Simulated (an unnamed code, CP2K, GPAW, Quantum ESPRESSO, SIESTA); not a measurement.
# SnO (Cmc2_1, 8 atoms in the cell) computed with different codes at matched settings

Self-consistent single point.

```
CELL_PARAMETERS angstrom
      2.25090    -2.77840     0.00000
      2.25090     2.77840     0.00000
      0.00000     0.00000    12.15414
ATOMIC_POSITIONS crystal
  Sn 0.97221 0.02779 0.99983
  Sn 0.02779 0.97221 0.49983
  Sn 0.62356 0.37644 0.77072
  Sn 0.37644 0.62356 0.27072
  O  0.59271 0.40729 0.94945
  O  0.40729 0.59271 0.44945
  O  0.00475 0.99525 0.82154
  O  0.99525 0.00475 0.32154
```

Shared settings, as the unnamed code writes them: kpoints.mp_grid.grid = 4 4 2; scf.occupations.method = fixed. Potentials and cutoffs stand in the table.

```
code                                                                                                                                 model  pressure (GPa)  largest force (eV/Å)  gap on the mesh (eV)       cutoff
----------------  ------------------------------------------------------------------------------------------------------------------------  --------------  --------------------  --------------------  -----------
unnamed                                                                                                LDA (PW92), PAW files made with PBE           -6.47                 0.691                 1.685      default
Quantum ESPRESSO                                                                       LDA (PZ), GBRV 1.5 ultrasoft (LDA) pseudopotentials           -5.97                 0.624                 1.682        40 Ry
GPAW                                                                         LDA (Perdew-Wang 92), GPAW PAW datasets LDA (gpaw-data 1.0.1)               –                 0.752                 1.681       900 eV
SIESTA            LDA PW92, numerical atomic orbitals DZP, PseudoDojo LDA standard norm-conserving potentials (rewritten from UPF to PSML)           -5.01                 0.277                 1.642  grid 400 Ry
CP2K                                                  LDA (Pade form), GPW, DZVP-MOLOPT-SR-GTH basis, GTH-PADE potentials (GTH_POTENTIALS)           -5.34                 0.595                 1.652  grid 450 Ry
```

Size of the force on each atom (eV/Å): Sizes of forces hide their directions.

```
code                Sn1    Sn2    Sn3    Sn4     O5     O6     O7     O8
----------------  -----  -----  -----  -----  -----  -----  -----  -----
unnamed           0.676  0.676  0.691  0.691  0.278  0.278  0.279  0.279
Quantum ESPRESSO  0.608  0.608  0.624  0.624  0.251  0.251  0.251  0.251
GPAW              0.739  0.739  0.752  0.752  0.341  0.341  0.342  0.342
SIESTA            0.264  0.264  0.277  0.277  0.085  0.085  0.049  0.049
CP2K              0.583  0.583  0.595  0.595  0.278  0.278  0.278  0.278
```

A dash marks a value that a program does not give, or that is left out as unsure.

Gaps are read on the mesh.

The spread over the programs that give each value: pressure within 1.46 GPa; largest force within 0.475 eV/Å; gap on the mesh within 0.043 eV.

SIESTA and CP2K use small atom-centred bases, whose incompleteness enters pressures, forces and empty levels differently from a plane-wave cutoff. The unnamed code's pressure is given at a fixed set of plane waves, as the other plane-wave codes print theirs; with its correction for the finite basis it is -6.19 GPa (the shift of 0.27 GPa shows how far the cutoff is from converged). The pressure of GPAW is left out: its cutoff lies under the one at which its stress was checked. The same LDA comes in different parametrisations, which differ slightly. In the pressure, SIESTA (by 1.20) lies more than 1 GPa from the median of the plane-wave programs. In the largest force, SIESTA (0.277 eV/Å) lies far below the plane-wave programs (0.624 to 0.752 eV/Å).

The starting cell comes from a database of computed structures (which also holds hypothetical and non-ambient phases and stackings), without a prior relaxation at this level. Its lattice was rescaled by a random factor within 2.5 % of one.

Keys are those of the unnamed code.
